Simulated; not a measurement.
Take GaP in the zinc blende structure (space group F-43m, No. 216; a = 5.506 Å) as the base. Axes: x, y, z lie along the cube axes.

All numbers come from PBE, no spin-orbit coupling.

For the base:

```
Item       Result
--------  -------
Band gap  1.58 eV
```

Now apply this change: uniaxial strain ε_zz = +0.50 %, all other strain components held at zero; the atoms relax in the strained cell.

Q: Estimate the effect on the band gap.

A: The band gap drops by 0.05 eV (1.58 eV → 1.53 eV).

No phonon test of stability was made.
